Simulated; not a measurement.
Step 4 of the relaxation of Si on the Ta site in epsilon TaN, charge 0: positions (Å) and forces (eV/Å). Computed with PBE, PAW (plane waves to 420 eV). 4×4×4 Γ-centred k-points, no spin polarisation. The relaxation began from host sites. No random moves were made, so the site's symmetry is held.

```
72
Lattice="10.4545 0.0000 0.0000 -5.2273 9.0539 0.0000 0.0000 0.0000 8.7642" Properties=species:S:1:pos:R:3:forces:R:3 pbc="T T T"
Si     0.0000     0.0000     0.0000    0.0000    0.0000    0.0000
Ta     0.0034     3.0092     1.4623    0.0324    0.0630    0.0205
Ta     2.6044     1.5076     1.4623    0.0383    0.0596    0.0205
N     -0.9566     1.6570     0.0000    0.0942   -0.1632    0.0000
N      1.9133     0.0000     0.0000   -0.1884    0.0000    0.0000
N      1.5861     2.7473     0.0000    0.0324    0.0562    0.0000
Ta     0.0000     0.0000     2.9293    0.0000    0.0000   -0.1794
Ta     0.0035     3.0203     4.3821   -0.0928   -0.0068    0.0000
Ta     2.6139     1.5132     4.3821    0.0405   -0.0838    0.0000
N     -1.0207     1.7679     2.9095   -0.0292    0.0505    0.0524
N      2.0414     0.0000     2.9095    0.0583    0.0000    0.0524
N      1.5932     2.7594     2.9284   -0.0098   -0.0169   -0.0516
Ta     0.0000     0.0000     5.8350    0.0000    0.0000    0.1794
Ta     0.0034     3.0092     7.3019    0.0324    0.0630   -0.0205
Ta     2.6044     1.5076     7.3019    0.0383    0.0596   -0.0205
N     -1.0207     1.7679     5.8548   -0.0292    0.0505   -0.0524
N      2.0414     0.0000     5.8548    0.0583    0.0000   -0.0524
N      1.5932     2.7594     5.8358   -0.0098   -0.0169    0.0516
Ta    -2.6100     4.5207     0.0000   -0.0108    0.0187    0.0000
Ta    -2.6229     7.5463     1.4623    0.0383   -0.0596    0.0205
Ta     0.0000     6.0359     1.4539    0.0000    0.0000    0.1170
N     -3.6411     6.3066     0.0000    0.0324   -0.0562    0.0000
N     -0.5576     4.5235     0.0000   -0.0347   -0.0606    0.0000
N     -1.0310     7.2750     0.0000   -0.0351    0.0603    0.0000
Ta    -2.6111     4.5226     2.9192    0.0102   -0.0177   -0.0060
Ta    -2.6134     7.5407     4.3821    0.0405    0.0838    0.0000
Ta     0.0000     6.0359     4.3821    0.0000    0.0000    0.0000
N     -3.6341     6.2945     2.9284   -0.0098    0.0169   -0.0516
N     -0.5635     4.5269     2.9206    0.0080    0.0016   -0.0076
N     -1.0251     7.2785     2.9206   -0.0026   -0.0078   -0.0076
Ta    -2.6111     4.5226     5.8450    0.0102   -0.0177    0.0060
Ta    -2.6229     7.5463     7.3019    0.0383   -0.0596   -0.0205
Ta     0.0000     6.0359     7.3103    0.0000    0.0000   -0.1170
N     -3.6341     6.2945     5.8358   -0.0098    0.0169    0.0516
N     -0.5635     4.5269     5.8437    0.0080    0.0016    0.0076
N     -1.0251     7.2785     5.8437   -0.0026   -0.0078    0.0076
Ta     5.2200     0.0000     0.0000    0.0216    0.0000    0.0000
Ta     5.2273     3.0180     1.4539    0.0000    0.0000    0.1170
Ta     7.8468     1.5016     1.4623   -0.0707    0.0034    0.0205
N      4.1963     1.7789     0.0000   -0.0351   -0.0603    0.0000
N      7.2823     0.0000     0.0000   -0.0648    0.0000    0.0000
N      6.8159     2.7446     0.0000    0.0698   -0.0003    0.0000
Ta     5.2223     0.0000     2.9192   -0.0204    0.0000   -0.0060
Ta     5.2273     3.0180     4.3821    0.0000    0.0000    0.0000
Ta     7.8372     1.5071     4.3821    0.0523    0.0770    0.0000
N      4.2022     1.7754     2.9206   -0.0026    0.0078   -0.0076
N      7.2682     0.0000     2.9284    0.0196    0.0000   -0.0516
N      6.8159     2.7515     2.9206   -0.0054   -0.0061   -0.0076
Ta     5.2223     0.0000     5.8450   -0.0204    0.0000    0.0060
Ta     5.2273     3.0180     7.3103    0.0000    0.0000   -0.1170
Ta     7.8468     1.5016     7.3019   -0.0707    0.0034   -0.0205
N      4.2022     1.7754     5.8437   -0.0026    0.0078    0.0076
N      7.2682     0.0000     5.8358    0.0196    0.0000    0.0516
N      6.8159     2.7515     5.8437   -0.0054   -0.0061    0.0076
Ta     2.6173     4.5332     0.0000   -0.0108   -0.0187    0.0000
Ta     2.6195     7.5523     1.4623   -0.0707   -0.0034    0.0205
Ta     5.2307     6.0447     1.4623    0.0324   -0.0630    0.0205
N      1.5886     6.3093     0.0000    0.0698    0.0003    0.0000
N      4.6697     4.5304     0.0000   -0.0347    0.0606    0.0000
N      4.2706     7.3969     0.0000    0.0942    0.1632    0.0000
Ta     2.6161     4.5313     2.9192    0.0102    0.0177   -0.0060
Ta     2.6099     7.5468     4.3821    0.0523   -0.0770    0.0000
Ta     5.2308     6.0336     4.3821   -0.0928    0.0068    0.0000
N      1.5887     6.3024     2.9206   -0.0054    0.0061   -0.0076
N      4.6637     4.5270     2.9206    0.0080   -0.0016   -0.0076
N      4.2066     7.2860     2.9095   -0.0292   -0.0505    0.0524
Ta     2.6161     4.5313     5.8450    0.0102    0.0177    0.0060
Ta     2.6195     7.5523     7.3019   -0.0707   -0.0034   -0.0205
Ta     5.2307     6.0447     7.3019    0.0324   -0.0630   -0.0205
N      1.5887     6.3024     5.8437   -0.0054    0.0061    0.0076
N      4.6637     4.5270     5.8437    0.0080   -0.0016    0.0076
N      4.2066     7.2860     5.8548   -0.0292   -0.0505   -0.0524
```

The cell's energy here lies 0.015 eV above the relaxed end, reached after 6 steps.
